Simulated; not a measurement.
Input of the mobility step, the program with LDA, finite-displacement electron-phonon coupling, linearised Boltzmann equation, C (Fd-3m). Condition of this run: hydrostatic pressure 10 GPa (the target of the relaxation).

Input:
```
crystal:
  lattice:
    - [0.0, 1.7537788384, 1.7537788384]
    - [1.7537788384, 0.0, 1.7537788384]
    - [1.7537788384, 1.7537788384, 0.0]
  atoms:
    - { symbol: C, position: [0.0, 0.0, 0.0] }
    - { symbol: C, position: [0.25, 0.25, 0.25] }
kpoints:
  mp_grid: { grid: [8, 8, 8] }
hamiltonian:
  xc: lda
  pseudopotentials: { kind: paw }
scf:
  occupations: { method: fixed }
phonons:
  supercell: [4, 4, 4]
  carrier_mobility: { temperatures: [150, 200, 250, 300, 350, 400, 500, 600] }
```

An excerpt of its output:

```
--- Carrier mobility (electrons): potentials and phonons of a 4×4×4 supercell ---
  scattering by the run's harmonic phonons alone; scattering by impurities, by other carriers and their screening is left out, and so is spin–orbit coupling
  band edge at 18.2064 eV
  valley at (0.0000 0.3689 0.3689), 6 points alike, 0.00 meV above the edge
  a displaced site's charge and quadrupole, each over the dielectric constant: up to 0.000 e and 0.203 e·Å; the charges' sum missed by 0.133 e
  the run chose the mesh 122×122×122 (1.5 steps from a valley's bottom to the thermal energy of 150 K, as the couplings on a denser one leave too little of the memory); type phonons.carrier_mobility.mesh for another
  mobility, cm²/(V·s), of a tensor a third of its trace; what the velocities' spread within the cells of the mesh adds; mean energy transported, in kT; Lorenz number, in (k/e)²:
           mesh  steps/k_T     T (K)         cm⁻³     solution         MRTA        SERTA  in cells    energy    Lorenz
    122×122×122       1.45    150.00          few     5.2343e3     5.1963e3     5.0947e3    8.09 %     1.967     1.911
    122×122×122       1.68    200.00          few     3.2775e3     3.2630e3     3.1986e3    6.11 %     1.964     1.861
    122×122×122       1.87    250.00          few     2.2438e3     2.2354e3     2.1928e3    4.89 %     1.949     1.751
    122×122×122       2.05    300.00          few     1.6010e3     1.5952e3     1.5669e3    4.06 %     1.923     1.605
    122×122×122       2.22    350.00          few     1.1690e3     1.1646e3     1.1459e3    3.46 %     1.890     1.456
    122×122×122       2.37    400.00          few     8.6944e2     8.6611e2     8.5381e2    3.02 %     1.852     1.325
    122×122×122       2.65    500.00          few     5.0867e2     5.0669e2     5.0125e2    2.44 %     1.774     1.154
    122×122×122       2.90    600.00          few     3.2067e2     3.1948e2     3.1692e2    2.08 %     1.708     1.090
       61×61×61       0.73    150.00          few     5.6805e3     5.6349e3     5.6342e3   31.55 %     1.868     1.894
       61×61×61       0.84    200.00          few     3.4494e3     3.4320e3     3.4261e3   24.46 %     1.897     1.868
       61×61×61       0.94    250.00          few     2.3196e3     2.3098e3     2.3034e3   19.76 %     1.904     1.764
       61×61×61       1.03    300.00          few     1.6357e3     1.6292e3     1.6237e3   16.41 %     1.894     1.617
       61×61×61       1.11    350.00          few     1.1854e3     1.1806e3     1.1764e3   13.97 %     1.871     1.464
       61×61×61       1.19    400.00          few     8.7732e2     8.7376e2     8.7076e2   12.17 %     1.840     1.331
       61×61×61       1.33    500.00          few     5.1058e2     5.0853e2     5.0720e2    9.78 %     1.769     1.156
       61×61×61       1.45    600.00          few     3.2115e2     3.1994e2     3.1940e2    8.30 %     1.706     1.091
  SERTA leaves out what is scattered into a state
  not converged in the mesh: from the mesh of half the divisions the mobility moves by up to 8.52 %; 8.1 % of it stand in the velocities' spread within the cells; MRTA moves by up to 8.44 %; SERTA moves by up to 10.59 % and is not to be used
  the changes of the potential over all sites missed a rigid shift's by 0.00 % (the site terms' by 0.43 %)
  the long waves of the potentials, up to 0.776 1/Å, are read off 3 elongated supercells
  the phonons are corrected at the wavevectors of the elongated supercells: the repeat alone misses a frequency there by up to 2.72 %, and what leaves one of them out by up to 1.63 %
```

Scattering by harmonic phonons alone: no impurities, screening or carrier-carrier scattering, bands fixed at 0 K. From a coarser fine mesh the values given move by up to 8.5 %, most at 150 K. The mesh was bound by memory.
